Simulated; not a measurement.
Cell and atoms of molten gallium oxide (Ga$_{28}$O$_{42}$): The frame is taken from the liquid, at a set temperature of 2400 K (mean kinetic temperature of the stretch 2365 K), run with the CHGNet potential and a short-range wall. O atoms were pushed apart under 1.9 Å during the dynamics, to hinder bonds among them. The volume is set by the preparation, not predicted. It is a model cell: composition and starting density were chosen by hand, and all elements were melted together. The stretch lasted under a few ps.

```xyz
70
Lattice="9.7489 0.0000 0.0000 0.0000 9.7489 0.0000 0.0000 0.0000 9.7489" Properties=species:S:1:pos:R:3 pbc="T T T"
Ga     8.9631     5.6587     7.5734
Ga     1.8253     3.5008     9.4508
Ga     0.8117     6.5220     0.4327
Ga     4.3943     0.3055     3.8060
Ga     0.9462     8.4703     7.7258
Ga     6.7243     3.2566     6.2357
Ga     1.8889     2.0182     6.7167
Ga     5.7076     3.7013     2.7553
Ga     1.1172     1.5370     3.6541
Ga     7.5429     8.5555     1.7979
Ga     3.3241     1.6349     1.5584
Ga     1.9370     4.8651     6.3628
Ga     6.6186     7.6031     6.4353
Ga     1.6542     8.5339     2.1799
Ga     4.5039     5.5080     4.9836
Ga     3.7305     0.1964     6.8862
Ga     7.3957     1.5795     3.3681
Ga     7.9377     9.5936     5.4621
Ga     2.6389     5.1459     2.1572
Ga     5.2812     1.9836     9.3154
Ga     4.9764     7.1252     1.8774
Ga     7.7238     9.6624     8.4795
Ga     9.2415     3.3943     2.3390
Ga     9.3165     6.2594     4.0689
Ga     6.9821     6.5253     9.5056
Ga     3.7712     8.6956     9.6637
Ga     4.4234     4.9050     8.7027
Ga     8.8419     2.6812     8.4327
O      4.1098     9.0356     2.2992
O      9.0717     1.8652     3.5452
O      7.2853     3.2205     2.0889
O      6.9872     1.5972     9.2753
O      9.5849     2.8752     0.5147
O      4.6442     2.3504     2.5975
O      4.2325     8.3423     7.9533
O      8.9149     1.1265     7.7921
O      1.8204     2.9755     5.1982
O      9.0262     5.2053     2.8317
O      2.9496     7.2610     1.8032
O      2.2325     0.2085     1.1984
O      1.5950     3.5263     7.6350
O      8.2888     7.5564     5.2088
O      1.3515     9.5212     3.9296
O      0.5307     6.0345     6.2902
O      7.5117     6.7361     1.6152
O      1.6623     7.7412     9.1607
O      5.3926     3.5199     7.5133
O      9.0990     5.8589     9.6427
O      6.6951     9.2231     6.7518
O      7.2639     1.8592     5.3933
O      5.0397     7.2096     5.4604
O      8.1715     0.2975     1.7472
O      1.4959     0.0800     6.8417
O      5.7245     4.2167     4.9545
O      1.7440     5.0433     0.5758
O      6.6435     0.0216     3.9185
O      4.5405     0.9423     5.5323
O      5.1491     5.4776     2.9551
O      0.3849     7.3587     2.1688
O      3.2337     1.9819     8.0297
O      8.8137     8.2959     8.4383
O      3.9687     3.4307     0.4368
O      5.6877     5.2201     0.0059
O      3.6481     5.5401     7.1182
O      2.6069     5.6451     4.1376
O      8.8024     3.9586     7.3259
O      1.3382     3.3750     2.6155
O      7.3618     6.6423     7.5680
O      5.7733     8.2112     0.4952
O      4.3362     0.7026     0.2520
```

Calculation: PBE, scalar-relativistic without spin-orbit coupling (plane waves to 420 eV, PAW). Sampling: the zone centre alone; Fermi-Dirac width 0.1 eV; no spin polarisation.

Question: What static pressure (without the ions' kinetic part) does the frame have on this sampling and cutoff?

Answer: 4.18 GPa

Question: Which atoms bear the largest forces, and how large is the r.m.s. force component?

Answer: Ga13 (7.98 eV/Å along [-0.54, -0.52, -0.66]), O68 (6.21 eV/Å along [0.12, -0.75, 0.66]), O48 (6.11 eV/Å along [-0.63, -0.31, -0.71]), O49 (5.94 eV/Å along [0.09, 0.90, 0.43]), Ga28 (5.58 eV/Å along [-0.13, -0.07, 0.99]), Ga27 (4.99 eV/Å along [-0.26, -0.47, -0.84]), O39 (4.50 eV/Å along [0.38, -0.85, -0.38]), Ga24 (4.49 eV/Å along [0.07, 0.81, 0.58]). The r.m.s. component is 1.87 eV/Å.
